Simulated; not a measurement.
## Antifluorite K2Te

All values below come from r²SCAN0 (PAW).

Numerical settings: plane-wave cutoff 520 eV, 6×6×6 k mesh, Fermi–Dirac smearing 0.01 eV, scalar-relativistic PAW data made under PBE.

Cell (relaxed at this level):

K₂Te is modelled in the cubic space group Fm-3m (No. 225), the anti-fluorite structure, Pearson symbol cF12. Lattice parameters: a = b = c = 8.1639 Å, α = β = γ = 90.00°. K on 8c sees 4 Te at 3.535 Å (tetrahedral). Te on 4a is surrounded by 8 K at 3.535 Å (cubic). (Neighbours: up to the widest gap in distance over summed covalent radii, below 1.35, at either atom; cation-cation and far metal-metal contacts left out.)
(The calculation used a cell of 3 atoms; values per cell refer to that cell.)

For antifluorite K2Te, the bulk modulus is 14.6 GPa. The band gap is 3.80 eV (on the SCF k mesh). The smallest direct gap on the k points sampled is 3.84 eV. The pressure derivative B′ of the bulk modulus is 4.5.

Note: the relaxation could not lower the start's symmetry, so the cell can be a saddle point above a distorted one.

Spin–orbit coupling is not included; with these elements it can move the gap by several tenths of an eV or more.

It cost about 30 core-minutes (a rough figure) of CPU time.

The program is a first-principles code.
